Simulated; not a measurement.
Mn2B: response to strain

The reference is Mn2B (space group I4/mcm, No. 140; non-magnetic).

```xyz
6
Lattice="-2.5053 2.5053 2.0312 2.5053 -2.5053 2.0312 2.5053 2.5053 -2.0312" Properties=species:S:1:pos:R:3 pbc="T T T"
Mn     0.7945     3.2998     0.0000
Mn     1.7108    -0.7945     2.0312
Mn     0.7945     1.7108     2.0312
Mn     1.7108     0.7945     0.0000
B      0.0000     0.0000     1.0156
B      0.0000     0.0000     3.0468
```

Cartesian axes are those of the cell as printed.

Strains are applied to the cell and any free atomic positions relax; under biaxial strain the out-of-plane vector relaxes too.

Calculations: Kohn–Sham DFT with the PBEsol functional, run with PAW and 420 eV plane waves, no spin-orbit coupling.

Notes on the quantities. pressure: mean of the normal stresses, compression positive; energy relative to the base: free energy F.

| case | pressure | volume per atom | energy relative to the base | space group |
|---|---|---|---|---|
| base | 0.0 GPa | 8.50 Å³ | 0 meV/atom | I4/mcm (No. 140) |
| biaxial strain −2.68 %, plane normal [001], relaxed out of plane | 10.8 GPa | 8.28 Å³ | +23 meV/atom | I4/mcm (No. 140) |
| isotropic strain −2.42 % | 29.7 GPa | 7.90 Å³ | +52 meV/atom | I4/mcm (No. 140) |
| isotropic strain −1.27 % | 14.4 GPa | 8.18 Å³ | +14 meV/atom | I4/mcm (No. 140) |
| tensor shear ε_yz = +1.96 % | 0.5 GPa | 8.50 Å³ | +9.7 meV/atom | C2/c (No. 15) |

Without a gap, meshes like the base's 15×15×15 leave anisotropic stresses uncertain by several tenths of a GPa, and small strain energies with them. Whether these cells are dynamically stable was not tested. Seeded moments were not kept for the base. All final runs are without spin polarisation.
